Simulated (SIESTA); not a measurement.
# SIESTA run on a (100) slab of MgH2 (cut from a parent of space group no. 136; 12 atoms in the cell): self-consistent single point

Method of the run: GGA PBE, numerical atomic orbitals DZP, PseudoDojo PBE standard norm-conserving potentials (rewritten from UPF to PSML) run with SIESTA.

This input was run:

```
# files in the folder: Mg.psml H.psml (PseudoDojo PBE standard)
SystemName  MgH2
SystemLabel mgh2

NumberOfAtoms                12
NumberOfSpecies              2
%block ChemicalSpeciesLabel
  1 12 Mg
  2 1 H
%endblock ChemicalSpeciesLabel
LatticeConstant              1.0 Bohr
%block LatticeVectors
     8.567186770    0.000000000    0.000000000
     0.000000000    5.724093815    0.000000000
     0.000000000    0.000000000   42.665276461
%endblock LatticeVectors
AtomicCoordinatesFormat      Bohr
%block AtomicCoordinatesAndAtomicSpecies
     0.000000000    0.000000000   19.190884017  1
     4.283593385    2.862046908   14.907290261  1
     2.604424778    0.000000000   13.228070310  2
     1.679168607    2.862046908   17.511706732  2
     6.888018163    2.862046908   20.870103968  2
     5.962761992    0.000000000   16.586510212  2
     0.000000000    0.000000000   27.757986200  1
     4.283593385    2.862046908   23.474563105  1
     2.604424778    0.000000000   21.795343154  2
     1.679168607    2.862046908   26.078936910  2
     6.888018163    2.862046908   29.437206151  2
     5.962761992    0.000000000   25.153569729  2
%endblock AtomicCoordinatesAndAtomicSpecies

XC.functional                GGA
XC.authors                   PBE
PAO.BasisSize                DZP
PAO.EnergyShift              0.01 Ry
MeshCutoff                   300 Ry
%block kgrid.MonkhorstPack
    5   0   0  0.0
    0   7   0  0.0
    0   0   1  0.0
%endblock kgrid.MonkhorstPack
OccupationFunction           FD
ElectronicTemperature        0.01 eV

MaxSCFIterations             150
SCF.Mixer.Method             Pulay
SCF.Mixer.Weight             0.25
SCF.Mixer.History            8
SCF.DM.Tolerance             1.0E-04
Diag.ParallelOverK           true
WriteForces                  true
```

Output, abridged:

```
reinit: Reading from file input.fdf

reinit: System Name: MgH2
reinit: System Label: mgh2

coor:   Atomic-coordinates input format  =     Cartesian coordinates
coor:                                            (in Bohr units)

siesta: Atomic coordinates (Bohr) and species
siesta:      0.00000   0.00000  19.19088  1        1
siesta:      4.28359   2.86205  14.90729  1        2
siesta:      2.60442   0.00000  13.22807  2        3
siesta:      1.67917   2.86205  17.51171  2        4
siesta:      6.88802   2.86205  20.87010  2        5
siesta:      5.96276   0.00000  16.58651  2        6
siesta:      0.00000   0.00000  27.75799  1        7
siesta:      4.28359   2.86205  23.47456  1        8
siesta:      2.60442   0.00000  21.79534  2        9
siesta:      1.67917   2.86205  26.07894  2       10
siesta:      6.88802   2.86205  29.43721  2       11
siesta:      5.96276   0.00000  25.15357  2       12

siesta: System type = slab

initatomlists: Number of atoms, orbitals, and projectors:     12    76    72

siesta: ******************** Simulation parameters ****************************
redata: Spin configuration                          = none
redata: Time-Reversal Symmetry                      = T
redata: Number of Atomic Species                    =        2
redata: Mesh Cutoff                                 =   300.0000 Ry
redata: Net charge of the system                    =     0.0000 |e|
redata: Min. number of SCF Iter                     =        0
redata: Max. number of SCF Iter                     =      150
redata: SCF convergence failure will abort job
redata: SCF mix quantity                            = Hamiltonian
redata: Mix DM or H after convergence               =   F
redata: Recompute H after scf cycle                 =   F
redata: Mix DM in first SCF step                    =   T
redata: No kicks to SCF
redata: DM Mixing Weight for Kicks                  =     0.5000
   [... lines left out ...]
diag: Parallel distribution                         =     1 x     1
diag: Used triangular part                          = Lower
diag: Absolute tolerance                            =  0.100E-15
diag: Orthogonalization factor                      =  0.100E-05
diag: Memory factor                                 =  1.0000

superc: Internal auxiliary supercell:     5 x     5 x     1  =      25
superc: Number of atoms, orbitals, and projectors:    300   1900   1800

                        Single-point calculation

superc: Internal auxiliary supercell:     5 x     5 x     1  =      25
superc: Number of atoms, orbitals, and projectors:    300   1900   1800

outcell: Unit cell vectors (Ang):
        4.533560    0.000000    0.000000
        0.000000    3.029060    0.000000
        0.000000    0.000000   22.577492

outcell: Cell vector modules (Ang)   :    4.533560    3.029060   22.577492
outcell: Cell angles (23,13,12) (deg):     90.0000     90.0000     90.0000
outcell: Cell volume (Ang**3)        :    310.0437
new_DM -- step:     1
Initializing Density Matrix...

Attempting to read DM from file... Failed...
DM filled with atomic data:

InitMesh: MESH = 48 x 32 x 240 = 368640
InitMesh: Mesh cutoff (required, used) =   300.000   308.451 Ry

stepf: Fermi-Dirac step function
        iscf     Eharris(eV)        E_KS(eV)     FreeEng(eV)     dDmax    Ef(eV) dHmax(eV)
   scf:    1    -6582.666916    -6586.554129    -6586.554129  1.826205 -3.870884  5.219182
   scf:    2    -6588.343031    -6587.478250    -6587.478250  0.058534 -4.347180  3.581731
   scf:    3    -6588.594975    -6588.146383    -6588.146383  0.103476 -3.119401  0.470122
   scf:    4    -6588.157808    -6588.153035    -6588.153035  0.007541 -3.179550  0.298013
   scf:    5    -6588.147563    -6588.151024    -6588.151024  0.006734 -3.280223  0.254511
   scf:    6    -6588.154368    -6588.153802    -6588.153802  0.006939 -3.297797  0.048511
   scf:    7    -6588.154020    -6588.153941    -6588.153941  0.001074 -3.305083  0.005424
   scf:    8    -6588.153943    -6588.153942    -6588.153942  0.000211 -3.306925  0.000852
   scf:    9    -6588.153942    -6588.153942    -6588.153942  0.000047 -3.306746  0.000406
SCF Convergence by DM+H criterion
max |DM_out - DM_in|         :     0.0000471436
max |H_out - H_in|      (eV) :     0.0004062623
SCF cycle converged after 9 iterations

Using DM_out to compute the final energy and forces

siesta: E_KS(eV) =            -6588.1539

siesta: E_KS - E_eggbox =     -6588.1539

siesta: Atomic forces (eV/Ang):
     1    0.076835    0.000000    0.069547
     2   -0.805645    0.000000    0.052128
     3    0.441291   -0.000000    0.019271
     4    0.006123    0.000000    0.049143
     5    0.020137    0.000000   -0.037981
     6    0.258579    0.000000   -0.010256
     7   -0.805733   -0.000000   -0.051910
     8    0.076841   -0.000000   -0.069963
     9    0.020095   -0.000000    0.037970
    10    0.258739   -0.000000    0.010073
    11    0.441214    0.000000   -0.019268
    12    0.006242   -0.000000   -0.048963
   Tot   -0.005282    0.000000   -0.000209
   Max    0.805733
   Res    0.227179    sqrt( Sum f_i^2 / 3N )
   Max    0.805733    constrained

Stress tensor Voigt[x,y,z,yz,xz,xy] (kbar):        6.77        4.91        0.43        0.00       -0.00       -0.00
(Free)E + p*V (eV/cell)    -6588.9349
Target enthalpy (eV/cell)    -6588.1539

siesta: Program's energy decomposition (eV):
siesta: Ebs     =     -1919.428045
siesta: Eions   =      8138.993580
siesta: Ena     =       637.201511
siesta: Ekin    =      3797.605630
siesta: Enl     =     -1975.489894
siesta: Eso     =         0.000000
siesta: Edftu   =         0.000000
siesta: DEna    =        23.684722
siesta: DUscf   =         5.527600
siesta: DUext   =         0.000000
siesta: Ex      =      -885.862383
siesta: Ec      =       -51.827548
siesta: Exc     =      -937.689931
siesta: Eharris =     -6588.153942
siesta: Etot    =     -6588.153942
siesta: FreeEng =     -6588.153942

siesta: Atomic forces (eV/Ang):
siesta:      1    0.076835    0.000000    0.069547
siesta:      2   -0.805645    0.000000    0.052128
siesta:      3    0.441291   -0.000000    0.019271
siesta:      4    0.006123    0.000000    0.049143
siesta:      5    0.020137    0.000000   -0.037981
siesta:      6    0.258579    0.000000   -0.010256
siesta:      7   -0.805733   -0.000000   -0.051910
siesta:      8    0.076841   -0.000000   -0.069963
siesta:      9    0.020095   -0.000000    0.037970
siesta:     10    0.258739   -0.000000    0.010073
siesta:     11    0.441214    0.000000   -0.019268
siesta:     12    0.006242   -0.000000   -0.048963
siesta: ----------------------------------------
siesta:    Tot   -0.005282    0.000000   -0.000209

siesta: Stress tensor (static) (eV/Ang**3):
siesta:     0.004223   -0.000000   -0.000000
siesta:    -0.000000    0.003065    0.000000
siesta:    -0.000000    0.000000    0.000268

siesta: Cell volume =        310.043721 Ang**3

siesta: Pressure (static):
siesta:                Solid            Molecule  Units
siesta:          -0.00002743         -0.00003845  Ry/Bohr**3
siesta:          -0.00251874         -0.00352992  eV/Ang**3
siesta:          -4.03547261         -5.65556141  kBar

siesta: Electric dipole (a.u.)  =   -0.000000   -0.000000   -0.000000
siesta: Electric dipole (Debye) =   -0.000000   -0.000000   -0.000000
```

The run converged in 9 iterations.

The starting cell has typed, rounded lattice constants, without a prior relaxation at this level. The slab is cut from that crystal, and its faces are unrelaxed. Its lattice was rescaled by up to half a per cent. Values carry the incompleteness of an atom-centred basis.
